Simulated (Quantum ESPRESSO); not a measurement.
## Dielectric-response calculation of ZnS (F-43m, 2 atoms in the cell) at several settings

```xyz
2
Lattice="-2.6937 0.0000 2.6937 0.0000 2.6937 2.6937 -2.6937 2.6937 0.0000" Properties=species:S:1:pos:R:3 pbc="T T T"
Zn     0.0000     0.0000     0.0000
S     -1.3468     1.3468     1.3468
```

Base: Quantum ESPRESSO with PBE, PseudoDojo standard norm-conserving (PBE) pseudopotentials. Its settings: ecutwfc = 85 Ry; occupations = fixed; potentials = {Zn: Zn.upf, S: S.upf}; K_POINTS = automatic 7 7 7 0 0 0; nbnd = 17; conv_thr = 1e-11 Ry. Starting volume 19.55 Å³ per atom.

Each line gives the change from the base single point and the result:

- K_POINTS: automatic 7 7 7 0 0 0 → automatic 6 6 6 0 0 0; ph.x.tr2_ph: default → 1e-14; ph.x.trans: default → false; ph.x.epsil: default → true; ph.x.zeu: default → true: pressure 2.32 GPa; ε∞ at this k-point mesh, which may be far from converged in small-gap cells (xx, yy, zz) 6.38, 6.38, 6.38; Born charges at this mesh (mean of the diagonal, e) Zn 2.03, S -2.03.
- K_POINTS: automatic 7 7 7 0 0 0 → automatic 11 11 11 0 0 0; ph.x.tr2_ph: default → 1e-14; ph.x.trans: default → false; ph.x.epsil: default → true; ph.x.zeu: default → true: pressure 2.30 GPa; ε∞ at this k-point mesh, which may be far from converged in small-gap cells (xx, yy, zz) 5.97, 5.97, 5.97; Born charges at this mesh (mean of the diagonal, e) Zn 1.99, S -1.99.
- ph.x.tr2_ph: default → 1e-14; ph.x.trans: default → false; ph.x.epsil: default → true; ph.x.zeu: default → true: ε∞ at this k-point mesh, which may be far from converged in small-gap cells (xx, yy, zz) 6.16, 6.16, 6.16; Born charges at this mesh (mean of the diagonal, e) Zn 2.01, S -2.01.

The starting cell comes from a database of computed structures (which also holds hypothetical and non-ambient phases and stackings), without a prior relaxation at this level.

The response belongs to this unrelaxed cell; no phonon frequencies were computed. ε∞ still falls as the k-point mesh gets denser, so even the 11 × 11 × 11 value isn't shown to be converged.
